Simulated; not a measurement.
# Generalised stacking-fault line: C (diamond structure), {110} plane, cut in the gap of 1.26 Å, slip along <001>

These are PBE (plane waves to 420 eV, PAW) values and carry that method's errors.

One fault in a tilted periodic cell of 12 layers (15.153 Å high, held); atoms relax along the normal alone, which with the held height raises the peaks somewhat. Slip vector 3.571 Å long. k-points: Γ-centred 7×10×2 mesh; occupations: Fermi-Dirac, 0.050 eV; spin polarisation not allowed. Scalar-relativistic, no spin-orbit coupling.

```
fraction of slip | γ (mJ/m²)
    0.000 |  0
    0.083 | #### 1864
    0.167 | ########### 5707
    0.250 | ################### 9793
    0.333 | ######################### 13280
    0.417 | ############################# 15201
    0.500 | ############################## 15819
    0.583 | ############################# 15201
    0.667 | ######################### 13280
    0.750 | ################### 9792
    0.833 | ########### 5707
    0.917 | #### 1864
```

| Property | Result |
|---|---|
| highest fault energy on the line | 15800 mJ/m² at 0.50 of the slip |
| inner minima (faults that can rest on this line) | none on the points computed |
| steepest rise (ideal shear stress of rigid slip, from neighbouring points) | 140 GPa |
| pressure of the held cell at the peak | 17.46 GPa |
